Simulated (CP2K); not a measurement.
CP2K run on TeMoWSeS2 (P3m1, 12 atoms in the cell), a stack of four layers (WS2, MoS2, MoTe2, WSe2) with vacuum above it: self-consistent single point.

Method: vdW-DF-cx, GPW, DZVP-MOLOPT-SR-GTH basis, GTH-PBE potentials (GTH_POTENTIALS) run with CP2K 2026.2.

```
TeMoWSeS2
1.0
    3.30614     0.00000     0.00000
   -1.65307     2.86320     0.00000
    0.00000     0.00000    38.08319
Te Mo W Se S
2 2 2 2 4
Direct
  0.33333   0.66667   0.41915
  0.33333   0.66667   0.51962
  0.00000   0.00000   0.46942
  0.33333   0.66667   0.28169
  0.00000   0.00000   0.09392
  0.33333   0.66667   0.65793
  0.00000   0.00000   0.70225
  0.00000   0.00000   0.61355
  0.00000   0.00000   0.32180
  0.33333   0.66667   0.05364
  0.33333   0.66667   0.13419
  0.00000   0.00000   0.24158
```

Reference input (self-consistent single point, DFT PBEsol, GPW, DZVP-MOLOPT-SR-GTH basis, GTH-PBE potentials (GTH_POTENTIALS)): CUTOFF = 500 Ry; REL_CUTOFF = 50 Ry; SMEAR/METHOD = GAUSSIAN; SIGMA = 0.05 eV; KPOINTS/SCHEME = MONKHORST-PACK 5 5 1; XC_FUNCTIONAL = PBE:PBESOL; Te/BASIS_SET = DZVP-MOLOPT-SR-GTH-q6; Te/POTENTIAL = GTH-PBE-q6; Mo/BASIS_SET = DZVP-MOLOPT-SR-GTH-q14; Mo/POTENTIAL = GTH-PBE-q14; W/BASIS_SET = DZVP-MOLOPT-SR-GTH-q14; W/POTENTIAL = GTH-PBE-q14. This run's input differs from it in these lines:

```diff
@@ -43,6 +43,15 @@
       &XC_FUNCTIONAL
-        &PBE
-          PARAMETRIZATION PBESOL
-        &END PBE
+        &GGA_X_LV_RPW86
+        &END GGA_X_LV_RPW86
+        &PW92
+        &END PW92
       &END XC_FUNCTIONAL
+      &VDW_POTENTIAL
+        DISPERSION_FUNCTIONAL NON_LOCAL
+        &NON_LOCAL
+          TYPE DRSLL
+          KERNEL_FILE_NAME vdW_kernel_table.dat
+          CUTOFF 100
+        &END NON_LOCAL
+      &END VDW_POTENTIAL
     &END XC
```

Log, with long lists cut:

```
 SCF WAVEFUNCTION OPTIMIZATION

  Step     Update method      Time    Convergence         Total energy    Change
     1 NoMix/Diag. 0.20E+00      -     2.12827981      -350.7573324788 -3.51E+02
     2 Broy./Diag. 0.20E+00      -     0.19842576      -353.9990517695 -3.24E+00
     3 Broy./Diag. 0.20E+00      -     0.09212892      -350.9578332731  3.04E+00
     4 Broy./Diag. 0.20E+00      -     0.03438885      -349.5748324413  1.38E+00
     5 Broy./Diag. 0.20E+00      -     0.01638764      -349.3078880413  2.67E-01
     6 Broy./Diag. 0.20E+00      -     0.00608254      -349.1137319598  1.94E-01
   [... 23 lines left out ...]
    30 Broy./Diag. 0.20E+00      -     0.00000110      -349.2442343485 -3.41E-06
    31 Broy./Diag. 0.20E+00      -     0.00000168      -349.2442383695 -4.02E-06
    32 Broy./Diag. 0.20E+00      -     0.00000120      -349.2442391868 -8.17E-07
    33 Broy./Diag. 0.20E+00      -     0.00000060      -349.2442387201  4.67E-07
  *** SCF run converged in    33 steps ***

  Overlap energy of the core charge distribution:               0.00000001089155
  Self energy of the core charge distribution:               -633.81194283409479
  Core Hamiltonian energy:                                    139.97540368956848
  Hartree energy:                                             192.70803044815369
  Exchange-correlation energy:                                -48.56864141568594
  Dispersion energy:                                            0.45295687465695
  Smearing free energy correction:                             -0.00004549445601
  Fermi energy:                                                 0.16657998640190

  Total energy:                                              -349.24423872006787
   [... lines left out ...]

 STRESS| Analytical stress tensor [bar]
 STRESS|                        x                   y                   z
 STRESS|      x       -1.14974750357E+04   1.34909943158E+01   2.76035511009E-01
 STRESS|      y        1.34909943158E+01  -1.14817427837E+04  -6.30632447473E-01
 STRESS|      z        2.76035511009E-01  -6.30632447473E-01  -7.71730726299E+03
 STRESS| 1/3 Trace                                            -1.02321750274E+04
```

The run converged in 33 iterations. Against the reference run the pressure goes from -1.83 to -1.02 GPa, the largest force goes from 0.313 to 0.208 eV/Å and the gap on the mesh goes from 0.160 to 0.155 eV. The pressure is averaged over the whole cell, vacuum included, so it isn't that of a bulk crystal. The 5×5×1 mesh misses the K point, where such layers often have their band edges, so the true gap can be clearly smaller and the small change in it means little.

The starting cell comes from a database of computed structures (which also holds hypothetical and non-ambient phases and stackings), without a prior relaxation at this level. Spin-orbit coupling is off. Spin polarisation is off. Values carry the incompleteness of an atom-centred basis. The potentials were made for another functional than the one used.

Cost on one core of a shared machine: roughly 3 min.
